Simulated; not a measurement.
The starting structures come from a database of crystals and need not be the phases stable at ambient conditions.

By LDA and PBEsol, the system below comes out a metal.

```
CELL_PARAMETERS angstrom
      4.36006     0.00000     0.00000
     -2.18003     3.77592     0.00000
      2.18003     1.25864     3.55997
ATOMIC_POSITIONS crystal
  Cu 0.00000 0.50000 0.50000
  Cu 0.50000 0.25000 0.25000
  Cu 0.50000 0.75000 0.75000
  Sn 0.00000 0.00000 0.00000
```

Space group of this cell: Fm-3m. The cell is taken as given; by PBEsol its mean pressure is -6.2 GPa.

The current runs along the normal of the first two printed vectors, the (111) plane. All runs by the program, plane waves and PAW, without spin-orbit coupling; the base is PBEsol.

```csv
run,mean pressure (GPa),"G/A, both spins (10¹⁵ S/m²)"
base,-6.2,0.72
all lengths scaled by 0.98,0.7,0.76
all lengths scaled by 1.02,-11.0,0.69
lda in place of pbesol,-10.4,0.72
"lengths across the current scaled by 0.98, ions clamped",-1.8,0.75
"lengths across the current scaled by 1.02, ions clamped",-9.5,…
"lengths along the current scaled by 0.97, ions clamped",-2.8,0.74
"lengths along the current scaled by 1.03, ions clamped",-8.7,…
```

**Question.** Complete the blanks.

**Answer.** 
- lengths across the current scaled by 1.02, ions clamped, G/A, both spins (10¹⁵ S/m²): 0.71
- lengths along the current scaled by 1.03, ions clamped, G/A, both spins (10¹⁵ S/m²): 0.71
